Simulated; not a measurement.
**Input and output of a self-consistent single point for YPt₂ (Fd-3m, 6 atoms in the cell) (unnamed code)**

Computed with PBEsol, PAW files made with PBE (plane waves; the unnamed code).

Input:

Unnamed-code input:
```yaml
# YPt2
crystal:
  lattice:
    - [0.00000000, 3.82539500, 3.82539500]
    - [3.82539500, 0.00000000, 3.82539500]
    - [3.82539500, 3.82539500, 0.00000000]
  atoms:
    - { symbol: Y, position_ang: [3.82539500, 3.82539500, 3.82539500] }
    - { symbol: Y, position_ang: [5.73809250, 5.73809250, 5.73809250] }
    - { symbol: Pt, position_ang: [0.95634875, 2.86904625, 2.86904625] }
    - { symbol: Pt, position_ang: [2.86904625, 2.86904625, 0.95634875] }
    - { symbol: Pt, position_ang: [2.86904625, 0.95634875, 2.86904625] }
    - { symbol: Pt, position_ang: [0.95634875, 0.95634875, 0.95634875] }
basis:
  ecutwfc: 30.9 Ry
kpoints:
  mp_grid: { grid: [6, 6, 6] }
hamiltonian:
  xc: pbesol
  pseudopotentials: { paw: { folder: ./paw }, kind: paw }
scf:
  occupations: { method: gaussian, width: 0.0073 Ry }
output:
  forces: true
  eigenvalues: true
  stress: true
```

Log, with long lists cut:

```
WARN dft: RAYON_NUM_THREADS=1 ignored (pool sized by the plan → 1); use --threads N
Pseudopotentials: kind: paw
Pseudopotential: Y, paw, valence charge 11
Pseudopotential: Pt, paw, valence charge 18
Crystal: 6 atoms, lattice volume = 111.959 Å³
Basis set: ecut = 420.4159175005146 eV, 2133 PW (Γ), exchange–correlation on 80×80×80 points (8 copies of the dense FFT grid, shifted against one another)
Bands: 57, of which v1, the nominal top of the filled ones, is band 47 counted from 1 (46 counted from 0)
Symmetry: 48 space group operations
Space group: Fd-3m (ITA 227), of the structure as read, at distance tolerance 4.8e-5 Å
k-points: 16 of 216
PAW frozen core: Y, regenerated for the run's functional, and the local potential with it
PAW frozen core: Pt, regenerated for the run's functional, and the local potential with it
Initial density: superposition of atomic densities (chi_scale 0.1, normalization cell, long waves kept (reshape's long-wave potential 0.00 eV rms))
Initial wavefunctions: pseudopotential atomic-orbital guess
Eigensolver: davidson
Functional: x = pbesol(κ = 0.804, μ = 0.12345679012345678), c = pbesol(β = 0.046)
SCF iter   1: F=—  HF=-57158.416214 eV  |F-HF|=—  |Δ(HF+E_count)|=         —  Δρ=2.58e-1  dr2=1.89e2  ethr=3.10e-3  ⟨swp⟩=5.4  Hψ=2731  notcnv=0
all-band conjugate gradients solve this SCF's bands
preconditioner: auto → Kerker (q_TF=auto, 2.650 Å⁻¹)
SCF iter   2: F=—  HF=-57142.238710 eV  |F-HF|=—  |Δ(HF+E_count)|=    1.62e1  Δρ=1.10e-1  dr2=3.69e1  ethr=3.10e-3  ⟨swp⟩=2.9  Hψ=2017  notcnv=0  defer=36
SCF iter   3: F=—  HF=-57138.617157 eV  |F-HF|=—  |Δ(HF+E_count)|=    3.62e0  Δρ=2.20e-2  dr2=1.17e0  ethr=3.10e-3  ⟨swp⟩=2.4  Hψ=1507  notcnv=0  defer=46
SCF iter   4: F=—  HF=-57138.374894 eV  |F-HF|=—  |Δ(HF+E_count)|=   2.42e-1  Δρ=7.77e-3  dr2=1.11e-1  ethr=1.25e-3  ⟨swp⟩=2.8  Hψ=1652  notcnv=0  defer=55
SCF iter   5: F=—  HF=-57138.364070 eV  |F-HF|=—  |Δ(HF+E_count)|=   1.08e-2  Δρ=2.68e-3  dr2=1.62e-2  ethr=1.18e-4  ⟨swp⟩=1.1  Hψ=922  notcnv=0  defer=55
SCF iter   6: F=—  HF=-57138.361047 eV  |F-HF|=—  |Δ(HF+E_count)|=   3.02e-3  Δρ=6.49e-4  dr2=4.69e-4  ethr=1.72e-5  ⟨swp⟩=1.9  Hψ=1235  notcnv=0  defer=55
SCF iter   7: F=—  HF=-57138.360908 eV  |F-HF|=—  |Δ(HF+E_count)|=   1.39e-4  Δρ=8.89e-5  dr2=1.01e-5  ethr=4.99e-7  ⟨swp⟩=2.0  Hψ=1337  notcnv=0  defer=55
SCF iter   8: F=—  HF=-57138.360907 eV  |F-HF|=—  |Δ(HF+E_count)|=   5.19e-7  Δρ=1.37e-5  dr2=1.45e-7  ethr=1.08e-8  ⟨swp⟩=2.0  Hψ=1385  notcnv=0  defer=55
SCF iter   9: F=-57138.360907 eV  HF=-57138.360907 eV  |F-HF|=5.30e-9  |Δ(HF+E_count)|=   6.06e-9  Δρ=2.40e-6  dr2=9.67e-9  ethr=1.06e-10  ⟨swp⟩=10.9  Hψ=3787  notcnv=0
SCF 1 converged in 9 iterations: F = -57138.360907 eV  dr2 = 9.67e-9
SCF converged after 9 iterations
Free energy (F): -57138.360907 eV
Harris-Foulkes:  -57138.360907 eV  (|F-HF|=5.30e-9)
Internal energy: -57138.352680 eV  (E = F + TS)
E sigma→0 (E₀):  -57138.356794 eV
Entropy (-TS):   -0.008227 eV (-1.371 meV/atom)
Fermi energy:    18.280249 eV
--- Per-component energies (eV) ---
  E_band       = -937.765131
  E_kinetic    = 3019.627224
  E_local      = -8843.773541  (includes V_loc(G=0)·N_el)
  E_nonlocal   = 881.560031
  E_hartree    = 3432.138124
  E_xc         = -1282.546925
  E_vxc        = -1498.719287  (∫ρ·V_xc dr)
  E_paw        = -42910.961479  (= ΣΔE_a)
  E_vpaw       = -1360.746253  (= ΣTr[D̂ρ^β])
  E_aug_tail   = 0.004704  (compensation charges beyond the density's cutoff)
  E_ewald      = -11435.846490
  E_core_change = 1.445672  (= ΣΔE_core)
  E_smearing   = -0.008227  (= −TS)
  E_closure    = -0.000000  (closes the sum)
  Σ components = -57138.360907   (vs F -57138.360907, Δ=0.00e0)
--- Forces (eV/Å), atoms counted from 1 ---
  atom   1  Y      0.00000000    -0.00000000     0.00000000
   [... zero for the other atoms too ...]
  max |Σ_I F_I| component: 2.78e-17 eV/Å
--- Stress (GPa, compression-positive) ---
       -3.818266       0.000000       0.000000
       -0.000000      -3.818266      -0.000000
        0.000000       0.000000      -3.818266
  P = ⅓ Tr σ = -3.8183 GPa (-38.183 kbar)
  The stress holds the Pulay correction. Without it, at fixed plane waves, as pw.x and ABINIT print it: P = -3.8618 GPa
--- Band table (eV; the first three rows and the last of 16) ---
  k-point 0: bands = ["-80.3124", "-80.2807", "-80.2807", "-80.2807", "-34.7904", "-34.5150", "-34.5150", "-34.5150", "-34.4253", "-34.4253", "-34.2483", "-34.2483", "-34.2483", "-34.2298", "-34.2298", "-34.2298", "-24.4174", "-24.3019", "-4.5881", [...]
  k-point 1: bands = ["-80.3108", "-80.2823", "-80.2807", "-80.2807", "-34.7691", "-34.5099", "-34.5057", "-34.5057", "-34.4199", "-34.4199", "-34.2608", "-34.2608", "-34.2579", "-34.2483", "-34.2326", "-34.2326", "-24.4113", "-24.3077", "-4.5955", [...]
  k-point 2: bands = ["-80.3070", "-80.2861", "-80.2807", "-80.2807", "-34.7216", "-34.4886", "-34.4881", "-34.4881", "-34.3975", "-34.3975", "-34.3298", "-34.3000", "-34.3000", "-34.2483", "-34.2343", "-34.2343", "-24.3969", "-24.3217", "-4.6090", [...]
  k-point 15: bands = ["-80.2965", "-80.2965", "-80.2807", "-80.2807", "-34.5888", "-34.5888", "-34.4291", "-34.4291", "-34.3771", "-34.3771", "-34.3612", "-34.3612", "-34.3040", "-34.3040", "-34.2565", "-34.2565", "-24.3590", "-24.3590", "-4.6599", [...]
```

The run converged in 9 iterations.

The starting cell comes from a database of computed structures (which also holds hypothetical and non-ambient phases and stackings), without a prior relaxation at this level. Spin-orbit coupling is off. Spin polarisation is off. With a pressure of about -4 GPa the cell is away from its equilibrium volume at this level. The unnamed code's pressure includes its estimate of the finite-basis (Pulay) stress.
